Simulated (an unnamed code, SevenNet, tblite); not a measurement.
**Ladder of methods for the lattice parameter a of cubic perovskite PbTiO₃ (cubic high-temperature phase)**

Reference value: 3.93 Å (measured, 0 K, cubic phase extrapolated to 0 K; as tabulated in Bilc et al. (2008), arXiv:0805.0753).

```tsv
level (code)	value (Å)	difference (%)
GFN2-xTB (tblite)	3.818	-2.85
SevenNet-l3i5	3.971	+1.04
LDA (unnamed code)	3.884	-1.17
PBE (unnamed code)	3.967	+0.94
PBE-D3(BJ) (unnamed code)	3.940	+0.25
PBEsol-D3(BJ) (unnamed code)	3.895	-0.89
r²SCAN-D4 (unnamed code)	3.927	-0.08
r²SCAN+rVV10 (unnamed code)	3.924	-0.15
HSE06 (unnamed code)	3.923	-0.18
```

Once the reference is moved by up to 0.33 % (a margin picked here for doubts on the reference and the settings, and for temperature and zero-point motion) and values within 0.10 % count as equal, the nearest can be r²SCAN-D4 (-0.08 %), r²SCAN+rVV10 (-0.15 %), HSE06 (-0.18 %) or PBE-D3(BJ) (+0.25 %). Farthest off among them: GFN2-xTB (-2.85 %). Within 2 %: SevenNet-l3i5, LDA, PBE, PBE-D3(BJ), PBEsol-D3(BJ), r²SCAN-D4, r²SCAN+rVV10, HSE06.

The measured value isn't corrected to a static lattice, so vibrations enter the comparison. A static lattice is as a rule a little smaller than the measured one.  Density-functional levels without +SOC have no spin–orbit coupling. GFN2-xTB: the method was fitted mainly to molecules. GFN2-xTB: the run uses a supercell at the zone centre in place of a k mesh. GFN2-xTB, SevenNet-l3i5, LDA, PBE, PBE-D3(BJ), PBEsol-D3(BJ), r²SCAN-D4, r²SCAN+rVV10, HSE06: the relaxation could not lower the start's symmetry, so the cell can be a saddle point above a distorted one. Cutoffs and k meshes differ between the levels. The unnamed code's density-functional and Hartree–Fock values are scalar-relativistic unless marked +SOC, with PAW data made under PBE.

Machine-learned potentials (SevenNet-l3i5) are trained on DFT data: a solid inside that data is no test of them.

Differences are worked out from the printed values.

The unnamed code is a program for electronic structure.
